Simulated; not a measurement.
Defect migration in CaCl2 (Pnnm): Cl vacancy, charge state +1. Calculation: PBE, PAW (plane waves to 420 eV).

Settings: 72 host sites, the relaxed PBE lattice, the Γ point alone, smearing 0.01 eV, spin-restricted, no image-charge correction. Static, classical nuclei. The charge state is imposed; whether it is stable for some Fermi level was not computed. Forms of the defect that were not tried may lie lower.

One image of a converged migration path:

```
Ca24Cl47
1.0
   12.86348     0.00000     0.00000
    0.00000    12.96449     0.00000
    0.00000     0.00000    12.58357
Ca Cl
24 47
Cartesian
  3.18398   3.26646   2.19108
  3.01966   3.43406   6.25924
  3.24064   3.22343  10.49602
  3.19356   9.74046   2.11669
  3.19054   9.72358   6.30043
  3.22923   9.73562  10.49820
  9.62858   3.25642   2.11804
  9.64424   3.25885   6.29920
  9.63285   3.22365  10.49889
  9.70069   9.67025   2.07227
  9.66998   9.69608   6.31581
  9.71813   9.64809  10.50938
  0.02984  -0.00378   0.01082
 -0.08119   0.04378   4.20104
  0.02570  -0.01415   8.39023
  0.03066   6.44818   0.00037
 -0.01390   6.49030   4.17402
 -0.04045   6.51720   8.42758
  6.40650   0.02728   0.00202
  6.69094  -0.26313   4.11935
  6.59472  -0.15315   8.62993
  6.43101   6.44755   0.01141
  6.39301   6.57012   4.20182
  6.44035   6.45172   8.38945
  4.96645   1.37276   3.02301
  5.16778   1.20472  10.48211
  5.14377   7.77354   2.05240
  5.14947   7.77468   6.36100
  5.11993   7.69182  10.48597
 11.50648   1.21992   2.05209
 11.50730   1.21470   6.36015
 11.59048   1.24842  10.48618
 11.57121   7.69423   2.08847
 11.54701   7.71943   6.28051
 11.58296   7.67383  10.52668
  1.29732   5.25931   2.08391
  1.23018   5.34849   6.34758
  1.32636   5.20828  10.46539
  1.30192  11.76982   2.16184
  1.31103  11.76862   6.24388
  1.31958  11.73356  10.48756
  7.69158   5.24293   2.16201
  7.70103   5.24380   6.24613
  7.71879   5.21826  10.48733
  7.76911  11.70730   1.93511
  7.69566  11.76271   6.41630
  7.81713  11.67534  10.65076
  2.05990   1.91085   0.04933
  1.63370   2.23463   4.25748
  2.08805   1.89725   8.31872
  1.92052   8.50681  -0.00133
  1.90866   8.49243   4.20329
  1.90755   8.51683   8.41468
  8.24180   2.04811   0.03725
  8.39350   1.90835   4.23703
  8.22828   2.02360   8.36984
  8.37803   8.43574  -0.00009
  8.28417   8.60004   4.19691
  8.35587   8.48157   8.40917
  4.59569   4.34169   0.05659
  4.29851   4.74326   4.25957
  4.60842   4.31334   8.30915
  4.46905  11.07008   0.03801
  4.60238  10.90053   4.23672
  4.48674  11.09065   8.36849
 10.92519   4.46702   0.00283
 10.94129   4.47497   4.20434
 10.92113   4.47523   8.41063
 11.00713  10.91613  -0.00010
 10.84846  11.01789   4.19959
 10.95605  10.94246   8.40642
```
Cell charge +1.

Problem. Which atoms (counted from 1) feel the largest forces?

Solution. 
| atom | element | Fx | Fy | Fz (eV/Å) |
|---|---|---|---|---|
| 25 | Cl | 0.09 | -0.08 | -0.41 |
| 19 | Ca | -0.06 | 0.06 | 0.08 |
| 49 | Cl | 0.09 | -0.05 | 0.02 |
| 61 | Cl | 0.05 | -0.08 | 0.02 |
| 47 | Cl | -0.03 | 0.03 | 0.07 |
